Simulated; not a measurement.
Take Ta in the bcc (W type) structure (space group Im-3m, No. 229; a = 3.282 Å) as the base.

Now apply this change: every Ta is replaced by Fe, then cell and atoms are relaxed.

Levels (PAW): PBEsol (420 eV, spin-orbit coupling left out); r2SCAN (500 eV, scalar-relativistic without spin-orbit coupling).

The geometry is relaxed with PBEsol.

- PBEsol largest site moment = 2.12 μB
- PBEsol pressure = 0.0 GPa
- PBEsol magnetic state = ferromagnetic

With r2SCAN at the same geometry, the largest site moment grows by 0.57 μB (2.12 μB → 2.69 μB); the pressure goes from zero to 18.1 GPa; the magnetic state stays ferromagnetic.

Only ferromagnetic order was run, which is the order of real bcc iron. Single points use the geometry relaxed with PBEsol. Their cutoffs differ, which shifts pressures a little. Whether these cells are dynamically stable was not tested. Spin-polarised in the final run: PBEsol Fe and r2SCAN Fe; the other runs are not.
